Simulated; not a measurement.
A geometry from early in the relaxation of the (0001) surface of hcp Be in its 1x1 cell, outermost plane spacing 1.78 Å in the ideal cut.

```xyz
9
Lattice="2.2616 0.0000 0.0000 -1.1308 1.9586 0.0000 0.0000 0.0000 30.5000" Properties=species:S:1:pos:R:3 pbc="T T T"
Be     1.1308     0.6529     8.1121
Be     0.0000     1.3058     9.8966
Be     1.1308     0.6529    11.6810
Be     0.0000     1.3058    13.4655
Be     1.1308     0.6529    15.2500
Be     0.0000     1.3058    17.0345
Be     1.1308     0.6529    18.8190
Be     0.0000     1.3058    20.6034
Be     1.1308     0.6529    22.3879
```

Set-up: 9 atoms, 14.3 Å thick at the start; mesh 19x19x1; 0.1 eV smearing; dipole correction on; one frame; symmetry of the start imposed; no spin, no spin-orbit, no U.

Which of the free atoms feel forces over three tenths of the largest with PBE, and what are they?



```json
[
 {"atom": "Be1", "Fx (eV/Å)": "0.00", "Fy": "0.00", "Fz": "-0.18"},
 {"atom": "Be9", "Fx (eV/Å)": "0.00", "Fy": "0.00", "Fz": "0.18"},
 {"atom": "Be2", "Fx (eV/Å)": "0.00", "Fy": "0.00", "Fz": "0.11"},
 {"atom": "Be8", "Fx (eV/Å)": "0.00", "Fy": "0.00", "Fz": "-0.11"}
]
```
